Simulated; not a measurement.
Some atoms of an NVE trajectory of TiC (rock salt; ideal stoichiometry), cell Ti32C32, with the crystal as the starting point [in the run: it stayed crystalline; mean temperature 2202 K (target 2120 K); density 4.59 g/cm³, volume +7 % from the start crystal's; mean pressure 0.4 GPa against a target of 0; under uneven stress (diagonal components 1.1 GPa apart)]; time step 1.0 fs, velocity Verlet. Calculation: PBE (plane waves, PAW). On the run's last frame a denser k-mesh moved the forces by 0.112 eV/Å rms, the static pressure by -0.21 GPa and the free energy by -8 meV/atom, which is about how far such values are converged.

```json
[
 {"atom": "C17", "mass (u)": "12.011", "x y z (Å)": "2.01503 4.90228 0.19402", "v (Å/fs)": "0.007192 -0.008691 -0.009426", "F (eV/Å)": "2.1095 -0.6408 -3.4223"},
 {"atom": "Ti24", "mass (u)": "47.867", "x y z (Å)": "2.21883 7.13353 0.17805", "v (Å/fs)": "0.004888 0.002763 0.009437", "F (eV/Å)": "-1.0168 -0.3228 -1.5399"},
 {"atom": "Ti39", "mass (u)": "47.867", "x y z (Å)": "6.56444 0.52387 2.31652", "v (Å/fs)": "-0.009616 0.001590 -0.000555", "F (eV/Å)": "1.2668 -1.2549 -0.5075"},
 {"atom": "C60", "mass (u)": "12.011", "x y z (Å)": "4.51725 6.94302 4.53879", "v (Å/fs)": "0.011576 -0.008509 0.021304", "F (eV/Å)": "-0.4215 2.3238 -0.4159"}
]
```

**Question.** Give their positions one step later.

**Answer.** x' = x + vΔt + FΔt²/(2m), with 1 eV/(Å·u) = 0.0096485 Å/fs².
```csv
atom,x' y' z' (Å)
C17,2.02307 4.89333 0.18322
Ti24,2.22361 7.13626 0.18734
Ti39,6.55496 0.52533 2.31592
C60,4.52866 6.93545 4.55993
```
